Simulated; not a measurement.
## V_Sn in rutile SnO2

Level of theory: PBE, PAW (plane waves to 420 eV). Cell: 72 sites, 2×2×3; final energies on a 2×2×2 shifted mesh. Site at the start: the Sn site. Energies of charged states are corrected for periodic images (point charge plus alignment at distant sites). Dielectric constants: PBE linear response of the host. Host gap at this level: 0.68 eV. Finite-size and sampling errors can reach tenths of an eV here. Levels are measured in PBE's own, too narrow, gap. Spin–orbit coupling is left out, which matters little here, as the band edges are mostly O 2p and Sn 5s. Each state is the lowest found from its start.

Formation energies E_f are given with the Fermi level at the valence-band maximum. Chemical conditions: O-rich (Δμ(Sn) = -4.88 eV; only phases computed here count, gases as isolated molecules at 0 K); Sn-rich (Δμ(Sn) = -0.25 eV, bounded by litharge SnO; only phases computed here count, gases as isolated molecules at 0 K). Reference phases: Sn: beta tin.

```csv
charge,moment (μB),largest move off a lattice site (Å),image correction with alignment (eV),"E_f, O-rich (eV)","E_f, Sn-rich (eV)",above the lowest spin state (eV)
0†,4.0,0.24,0.00,7.17,11.80,0.00
0†,not spin-polarised,0.14,0.00,7.63,12.26,0.46
−1,3.0,0.18,0.66,7.26,11.88,0.00
−1,3.0,0.18,0.66,7.26,11.88,0.00
−2†,2.0,0.14,1.56,–,–,0.00
−2†,not spin-polarised,0.13,1.60,–,–,0.19
−3†,1.0,0.13,2.69,–,–,0.00
−3†,1.0,0.13,2.69,–,–,0.00
−4†,not spin-polarised,0.16,4.08,–,–,0.00
```

† Not settled in this cell, so no level is given: charge 0: level within 0.1 eV of a band edge or past it; charge −2: a level filled in part; charge −3: carriers not clearly localised, level within 0.1 eV of a band edge or past it; charge −4: level within 0.1 eV of a band edge or past it.

Starting moments that weren't kept: charge 0 began with 2 μB and ended with 4.0; charge −1 began with 1 μB and ended with 3.0; charge −3 began with 3 μB and ended with 1.0.

Flagged in the runs: a host whose relaxation on this sampling wasn't shown to rest, a strain field that reaches the edge of the cell.

All states together cost roughly 9 core-hours.
